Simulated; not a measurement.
The reference is HfO$_{2}$ (space group P4_2/nmc, No. 137; a = 3.604 Å, c = 5.264 Å). Axes: x, y, z lie along a, b, c of the conventional cell.

Level of theory: PBE, PAW, 420 eV (scalar-relativistic without spin-orbit coupling).

Perturbation: a pure shear with ε_xy = ε_yx = -0.0089, atoms relaxed at fixed cell.

Predict the stress tensor and what it implies for the stiffness.

Stress of the strained cell less that of the base (GPa, compression positive):
```
   0.00    2.93    0.00
   2.93    0.00    0.00
   0.00    0.00    0.03
```

Then −Δσ/γ with γ = 2ε = -0.0178 gives relaxed-ion elastic constants: C66 ≈ 164 GPa.

Stability against distortions was not tested. This is not the structure that HfO2 has at room temperature and ambient pressure.
